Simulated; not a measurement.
System: BaAl4 (I4/mmm, No. 139). Method: PBE-D3(BJ) (plane waves, PAW).

Numerical settings: plane-wave cutoff 520 eV, scalar-relativistic PAW data made under PBE.

Computed at the level's own relaxed cell.

**Question.** What does this level give for the equilibrium volume per atom, lattice constant a and lattice parameter c?

**Answer.** 
- equilibrium volume per atom = 22.75 Å³/atom
- lattice constant a = 4.503 Å
- lattice parameter c = 11.220 Å

Note: the bulk modulus comes from volumes at which shape and atoms were relaxed.

Spin–orbit coupling is not included.

Computing time: around 25 core-minutes (rough).
